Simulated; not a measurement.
Take PbSe in the rock salt structure (space group Fm-3m, No. 225; a = 6.2178 Å) as the base. Axes: x, y, z lie along the cube axes.

All numbers come from PBE, no spin-orbit coupling.

For the base:

The pressure is -0.01 GPa. The band gap is 0.43 eV.

Modification: the cell is stretched by 2.99 % along y with no lateral relaxation, atoms relaxed at fixed cell.

Q: Predict the new energy relative to the base, pressure and band gap.

A: The energy rises by 8.5 meV/atom; the pressure (mean of the normal stresses, compression positive) falls by 1.18 GPa, from -0.01 GPa to -1.19 GPa; the band gap rises by 0.062 eV, from 0.43 eV to 0.50 eV.

Spin-orbit coupling, missing from the scalar runs, can matter with Pb. The cells carry an imposed strain or load. Whether these cells are dynamically stable was not tested.
